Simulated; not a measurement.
The parent structure is SnSe$_{2}$ in the CdI2 type structure (space group P-3m1, No. 164; a = 3.826 Å, c = 6.231 Å; layered, stacked along the Cartesian z axis). Axes: x lies along a and z along c of the hexagonal cell.

All numbers come from DFT with r2SCAN+rVV10, PAW potentials and a 500 eV plane-wave cutoff, no spin-orbit coupling.

Strains are applied to the cell and any free atomic positions relax.

One change was made to it. Results:

The band gap increases by 0.02 eV, from 0.94 eV to 0.96 eV; the smallest direct gap decreases by 0.36 eV (1.49 eV → 1.13 eV); the gap character stays indirect, K–Γ (71 % along) → L–M (33 % along); the energy grows by 22 meV/atom.

Q: Which of these changes matches the shifts?
A) uniaxial strain ε_xx = +0.75 %
B) uniaxial strain ε_zz = −2.70 %
C) isotropic strain +2.85 %

A: C, isotropic strain +2.85 %. For comparison, the band gap in the other runs: uniaxial strain ε_xx = +0.75 % gives 0.89 eV; uniaxial strain ε_zz = −2.70 % gives 0.79 eV.

Stability against distortions was not tested. Labels are those of the standard path for the cell's own space group.
